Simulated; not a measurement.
Strongest site found for several adsorbates on rock-salt TiC (100) (C + Ti on top).

Host crystal: rock-salt TiC, a metal or without a clear band gap (PBE).

Method: PBE (plane waves to 420 eV, PAW).

Counted are starts at which the adsorbate stayed whole and on top. Thin slabs; no dispersion, zero-point or thermal terms; negative values mean that the adsorbate is more stable on the surface than in its reference. For the metals that is the bulk metal, so a positive value doesn't mean that a free atom wouldn't bind.

```tsv
adsorbate, area an adsorbate	reference	bonded to	E_ads (eV)	shortest bond to the host (Å)
H, 19 Å²	½ H2(g)	C	(withheld)	(withheld)
Cu, 9 Å²	an atom of fcc Cu	C + 4 Ti	0.72	1.92
Al, 38 Å²	an atom of fcc Al	C + 4 Ti	(withheld)	2.01
Sc, 38 Å²	an atom of hcp Sc	2 C + 2 Ti	(withheld)	(withheld)
```

Question: Complete the blanks.

Answer: 
- H, 19 Å², E_ads (eV): -0.39
- H, 19 Å², shortest bond to the host (Å): 1.13
- Al, 38 Å², E_ads (eV): 0.82
- Sc, 38 Å², E_ads (eV): 0.98
- Sc, 38 Å², shortest bond to the host (Å): 2.22
